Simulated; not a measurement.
```
CELL_PARAMETERS angstrom
      3.86904     0.00000     0.00000
      0.00000     3.86904     0.00000
      0.00000     0.00000    55.35179
ATOMIC_POSITIONS crystal
  Al 0.00000 0.00000 0.99986
  P  0.50000 0.00000 0.02487
  Al 0.50000 0.50000 0.04989
  P  0.00000 0.50000 0.07491
  Al 0.00000 0.00000 0.09993
  P  0.50000 0.00000 0.12495
  Al 0.50000 0.50000 0.14997
  P  0.00000 0.50000 0.17498
  Al 0.00000 0.00000 0.20000
  P  0.50000 0.00000 0.22502
  Al 0.50000 0.50000 0.25003
  P  0.00000 0.50000 0.27505
  Al 0.00000 0.00000 0.30007
  P  0.50000 0.00000 0.32509
  Al 0.50000 0.50000 0.35011
  P  0.00000 0.50000 0.37513
  Al 0.00000 0.00000 0.40014
  P  0.50000 0.00000 0.42506
  Ga 0.50000 0.50000 0.45014
  P  0.00000 0.50000 0.47513
  Ga 0.00000 0.00000 0.50011
  P  0.50000 0.00000 0.52509
  Ga 0.50000 0.50000 0.55008
  P  0.00000 0.50000 0.57506
  Ga 0.00000 0.00000 0.60005
  P  0.50000 0.00000 0.62504
  Ga 0.50000 0.50000 0.65002
  P  0.00000 0.50000 0.67501
  Ga 0.00000 0.00000 0.70000
  P  0.50000 0.00000 0.72499
  Ga 0.50000 0.50000 0.74998
  P  0.00000 0.50000 0.77496
  Ga 0.00000 0.00000 0.79995
  P  0.50000 0.00000 0.82494
  Ga 0.50000 0.50000 0.84992
  P  0.00000 0.50000 0.87491
  Ga 0.00000 0.00000 0.89989
  P  0.50000 0.00000 0.92487
  Ga 0.50000 0.50000 0.94986
  P  0.00000 0.50000 0.97494
```

Levels used, each named beside its values: PBE (plane waves to 420 eV, PAW); HSE06 (plane waves to 420 eV, PAW). Geometries and values that name no level are of the first. Scalar-relativistic, without spin–orbit coupling; PBE gaps are too small against experiment. Its k-point mesh 6×6×1, Fermi–Dirac width 0.01 eV. HSE06 ran on meshes of its own (5×5×4); its edges and gaps are taken over the mesh and over extra points off it, mostly where PBE has its edges.

Problem. This cell holds two materials in layers. Name them, and give its gap and band alignment.

Solution. A (001) superlattice of 9 double layers of AlP and 11 of GaP (both in the zinc blende type), in-plane lattice that of Si; the cell holds Al9P20Ga11. Offsets are the edge of GaP less that of AlP.
- strain of bulk AlP held on this lattice, in plane and along the normal: -0.66 %, then +0.60 %
- strain of bulk GaP held on this lattice, in plane and along the normal: -0.63 %, then +0.53 %
- PBE gap of the superlattice over the mesh and listed points off it: 1.25 eV
- valence offset, GaP less AlP (PBE): +0.49 eV
- conduction offset, GaP less AlP (PBE): +0.49 eV
- alignment (PBE): type II (staggered)
- valence offset, GaP less AlP (HSE06 edges on the PBE line-up): +0.54 eV
- conduction offset, GaP less AlP (HSE06 edges on the PBE line-up): +0.52 eV
- alignment (HSE06 edges on the PBE line-up): type II (staggered)
